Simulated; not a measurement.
Consider a periodic stack without vacuum, tetragonal HfO2 (1 1 0) on alpha cristobalite (0 0 1), 1 Sr on Hf sites and one O taken out at each interface, 2 anions of the cut taken off so that formal charges cancel (film strained to the substrate, faces as cut): substrate slab Si8O14, film Sr2Hf6O16, surface cells [[0, 1], [-1, 0]] and [[0, -1], [1, 0]], film strained by -3.4 and -0.3 %, faces Si/Si and O/O as cut (like faces can put a slab off its formula). Its start:

```
CELL_PARAMETERS angstrom
      5.08305     0.00000    -0.08405
      0.00000     5.08305    -0.04334
      2.10374    -2.76741    26.24070
ATOMIC_POSITIONS crystal
  Si 0.10872 0.21276 0.17857
  Si 0.66598 0.68750 0.04354
  Si 0.62915 0.23473 0.11074
  Si 0.16497 0.75687 0.24622
  O  0.08701 0.45883 0.22291
  O  0.32514 0.27000 0.13265
  O  0.71908 0.51279 0.08861
  O  0.82223 0.17341 0.15409
  O  0.19553 0.94013 0.19925
  O  0.65388 0.99662 0.06318
  Si 0.04776 0.37684 0.45234
  Si 0.64413 0.85320 0.31473
  Si 0.56798 0.39097 0.38352
  Si 0.08334 0.91913 0.52075
  O  0.97442 0.62652 0.49590
  O  0.28462 0.46458 0.41368
  O  0.66699 0.65010 0.35730
  O  0.78203 0.31005 0.42228
  O  0.93623 0.88300 0.28711
  O  0.14524 0.10943 0.47485
  O  0.44470 0.73983 0.27173
  O  0.53547 0.14128 0.34017
  Sr 0.58165 0.46521 0.58588
  Hf 0.09769 0.99400 0.62809
  O  0.87228 0.06897 0.56301
  O  0.32978 0.87209 0.55567
  Hf 0.03377 0.53978 0.70310
  Hf 0.52326 0.11557 0.72380
  O  0.29485 0.83816 0.68548
  O  0.33722 0.29318 0.65561
  O  0.93974 0.63852 0.62925
  O  0.82834 0.20416 0.67320
  Hf 0.60414 0.69670 0.81272
  Hf 0.06243 0.26979 0.81884
  O  0.76612 0.80710 0.73689
  O  0.79860 0.36947 0.76898
  O  0.37756 0.00644 0.79654
  O  0.29191 0.44093 0.75678
  Sr 0.00639 0.83452 0.92246
  Hf 0.48042 0.35844 0.92129
  O  0.31254 0.51669 0.85916
  O  0.89478 0.93397 0.83697
  O  0.78630 0.47352 0.86977
  O  0.61535 0.57739 0.98855
  O  0.51578 0.98108 0.91998
  O  0.12118 0.37748 0.95031
```

The start was prepared with a machine-learned potential, and the result is one local minimum, with the in-plane cell held and forces under 0.04 eV/Å; the film can end far from its bulk form.

Method: PBE (plane waves to 420 eV, PAW). No spin–orbit coupling; the runs are not spin-polarised; PBE gaps are too small against experiment. Its k-point mesh 5×5×1, Fermi–Dirac width 0.05 eV.

Question: Predict the relaxed interface.

Answer: 
| Quantity | Result |
|---|---|
| interface area | 25.8 Å² |
| period | 25.68 Å |
| gaps between the outermost planes at the two interfaces | 0.90 and 0.89 Å |
| O–Si contacts across the interfaces within 1.22 times the sum of covalent radii | 4, mean 1.63 Å |
| Si–Sr contacts across the interfaces within 1.22 times the sum of covalent radii | 3, mean 3.42 Å |
| Hf–Si contacts across the interfaces within 1.22 times the sum of covalent radii | 2, mean 3.13 Å |
| O–Sr contacts across the interfaces within 1.22 times the sum of covalent radii | 1, mean 2.93 Å |
